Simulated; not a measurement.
Consider CaS in the rock salt structure (space group Fm-3m, No. 225).

```
CaS
1.0
    0.00000     2.81660     2.81660
    2.81660     0.00000     2.81660
    2.81660     2.81660     0.00000
Ca S
1 1
Direct
  0.00000   0.00000   0.00000
  0.50000   0.50000   0.50000
```

Cartesian axes are those of the cell as printed.

The values are results of PBEsol/PAW, no spin-orbit coupling, not measurements.

The change: uniaxial strain ε_zz = +1.50 %, all other strain components held at zero, atoms relaxed at fixed cell.

Question: Predict the stress tensor and what it implies for the stiffness.

Answer: Stress of the strained cell less that of the base (GPa, compression positive):
```
  -0.34    0.00    0.00
   0.00   -0.34    0.00
   0.00    0.00   -1.89
```

Then −Δσ_ii/ε with ε = 0.0150 gives secant stiffness values (nonlinear terms included at this strain): C33 ≈ 126 GPa, C13 ≈ 23 GPa and C23 ≈ 23 GPa.

Whether these cells are dynamically stable was not tested.
